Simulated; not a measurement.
The (100) surface of tetragonal PbTiO3 in its 1x1 cell (cut with top plane O + Pb, bottom plane 2 O + Ti), relaxed from an ideal cut (the real face may reconstruct), with unlike faces, outermost plane spacing 1.92 Å in the ideal cut

The numbers are results of PBE (plane waves to 420 eV, PAW), not measurements.

Slab: 20 atoms, O12Pb4Ti4, 13.4 Å thick at the start; k 7x6x1, smearing 0.025 eV, dipole-corrected; all atoms relaxed; symmetry of the start imposed; no spin, no spin-orbit, no U.

```json
{
 "surface energy (mean of two unlike faces)": "0.60 J/m²",
 "surface energy before relaxation (mean of two unlike faces)": "0.87 J/m²",
 "energy_released_by_relaxation": "0.60 eV",
 "cost": "about 7 core-minutes (a rough figure)"
}
```
